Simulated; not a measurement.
Start from SnTe in the rock salt structure (space group Fm-3m, No. 225).

```yaml
crystal:
  lattice:
    - [0.00000, 3.18483, 3.18483]
    - [3.18483, 0.00000, 3.18483]
    - [3.18483, 3.18483, 0.00000]
  atoms:
    - { symbol: Sn, position: [0.00000, 0.00000, 0.00000] }
    - { symbol: Te, position: [0.50000, 0.50000, 0.50000] }
```

Cartesian axes are those of the cell as printed.

The values are results of r2SCAN (plane waves to 500 eV, PAW, no SOC), not measurements.

Strains are applied to the cell and any free atomic positions relax; under biaxial strain the out-of-plane vector relaxes too.

One change was made to it. Results:

The pressure (mean of the normal stresses, compression positive) goes from zero to 0.6 GPa; the band gap becomes zero (base: 0.13 eV); the energy goes up by 2.3 meV/atom; the shortest interatomic distance decreases by 0.014 Å, from 3.185 Å to 3.171 Å.

Question: Which change produced these results?
A. biaxial strain −1.25 %, plane normal [111], relaxed out of plane
B. biaxial strain −1.67 %, plane normal [111], relaxed out of plane
C. biaxial strain −0.83 %, plane normal [111], relaxed out of plane
D. biaxial strain −2.08 %, plane normal [111], relaxed out of plane

Answer: A, biaxial strain −1.25 %, plane normal [111], relaxed out of plane. For comparison, the energy relative to the base in the other runs: biaxial strain −0.83 %, plane normal [111], relaxed out of plane gives +1.0 meV/atom; biaxial strain −2.08 %, plane normal [111], relaxed out of plane gives +6.2 meV/atom; biaxial strain −1.67 %, plane normal [111], relaxed out of plane gives +4.0 meV/atom.

Spin-orbit coupling, missing from the scalar runs, can matter with Te. Stability against distortions was not tested. All final runs are without spin polarisation. A zero or small gap of SnTe can be the functional's error rather than a property of the material.

The program is a code for electronic structure.
